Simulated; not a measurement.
Functionals compared on H on monolayer hBN, one in a 3x3 cell, started at the site 'top B', in the program (plane waves, PAW). The structure was relaxed with PBE; the other rows are single points on it, each with its references at the same level. Cutoff 420 eV (500 eV for r2SCAN). The points keep PBE's geometry, so the relaxation of a polaron and the settling of charge on one site are left out.

Slab: 19 atoms; k 3x3x1, smearing 0.01 eV, dipole-corrected; 1 atoms held, the rest relaxed; no symmetry held; spin-polarised, ending with about 1.0 μB a cell; orders that need a larger cell were not tried, no spin-orbit, no U, no dispersion correction. At the end it is bonded to B. In PBE it is, or lies within 0.03 eV of, the lowest of the starts that converged. These notes are the PBE run's. r2SCAN: The program's check for a lower electronic state was not made. Adsorption energies are against ½ H2(g). A negative adsorption energy means that the adsorbate is more stable on the surface than in its reference.

| functional | adsorption energy (eV) | gap of the slab on its k-mesh (eV) | highest filled level below the top vacuum level (eV) | magnetic moment of the cell (μB) | rough cost of the single point |
|---|---|---|---|---|---|
| PBE | 2.28 | 0.75 | 5.46 | 1.00 | – |
| RPBE | [?] | [?] | [?] | 1.00 | very roughly 70 core-seconds |
| r2SCAN | 2.37 | 1.31 | 5.80 | 1.00 | about 110 core-seconds (a rough figure) |

Q: What belongs in the gaps?

A: 
- RPBE, adsorption energy (eV): 2.38
- RPBE, gap of the slab on its k-mesh (eV): 0.74
- RPBE, highest filled level below the top vacuum level (eV): 5.38

The program is a quantum-chemistry and plane-wave code.
